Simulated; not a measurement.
Start of a relaxation of PtS2 on PtS2 (PtS2 octahedral (1T); facing S atop S, which symmetry holds and which is mostly a maximum against sliding):

```xyz
6
Lattice="3.5413 0.0000 0.0000 -1.7707 3.0669 0.0000 0.0000 0.0000 26.0200" Properties=species:S:1:pos:R:3 pbc="T T T"
S      1.7707     1.0223     9.0000
Pt     0.0000     0.0000    10.2300
S      0.0000     2.0446    11.4600
S      0.0000     2.0446    14.5600
Pt     1.7707     1.0223    15.7900
S      0.0000     0.0000    17.0200
```

Level of theory: PBE+D3(BJ) (plane waves to 420 eV, PAW). No spin–orbit coupling. Its k-point mesh 9×9×1, Fermi–Dirac width 0.01 eV. A dipole correction is on.

Held fixed: the whole cell; free forces relaxed under 0.012 eV/Å.

### Question
What does it relax into, and how much energy is released?

### Answer
The energy falls by 0.053 eV, and the end has space group P-3m1, which the start had and the run cannot lower; the largest move of an atom within the cell is 0.223 Å (S6).

```xyz
6
Lattice="3.5413 0.0000 0.0000 -1.7707 3.0669 0.0000 0.0000 0.0000 26.0200" Properties=species:S:1:pos:R:3 pbc="T T T"
S      1.7707     1.0223     8.7769
Pt     0.0000     0.0000    10.0191
S      0.0000     2.0446    11.2574
S      0.0000     2.0446    14.7626
Pt     1.7707     1.0223    16.0009
S      0.0000     0.0000    17.2431
```
